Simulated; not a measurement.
# Effective masses and thermopower of ZnO (F-43m)

Given:

```yaml
crystal:
  lattice:
    - [0.00000, 2.30905, 2.30905]
    - [2.30905, 0.00000, 2.30905]
    - [2.30905, 2.30905, 0.00000]
  atoms:
    - { symbol: Zn, position: [0.00000, 0.00000, 0.00000] }
    - { symbol: O, position: [0.75000, 0.75000, 0.75000] }
```

The numbers are results of PBE with spin-orbit coupling, rigid bands (plane waves, PAW), not measurements. Condition of this run: functional PBE, cell relaxed with it. Cell: cell and atoms relaxed with PBE.

- band gap: 0.62 eV
- electron conductivity mass (300 K, dilute): 0.142 mₑ
- hole conductivity mass (300 K, dilute): 1.83 mₑ
- effective density of states N_c (300 K): 1.2e18 cm⁻³
- effective density of states N_v (300 K): 1.0e20 cm⁻³
- density-of-states mass, electrons: 0.132 mₑ
- density-of-states mass, holes: 2.5 mₑ
- Seebeck coefficient, n-type 1e19 cm⁻³, 300 K: -87 μV/K
- best n-type power factor at 300 K for τ = 10 fs (best axis; densities from 1e16 to 1e21 cm⁻³ tried, whether or not they can be reached): 1.35 μW/(cm·K²) at 3e18 cm⁻³
- Seebeck coefficient, p-type 1e19 cm⁻³, 300 K: 475 μV/K

Rigid bands; masses and Seebeck coefficients take one relaxation time τ for all states and one kind of carrier; polarons and phonon drag are left out.

ZnO (F-43m) is not the form stable at room temperature and pressure; it is a metastable, high-pressure, high- or low-temperature or hypothetical form.
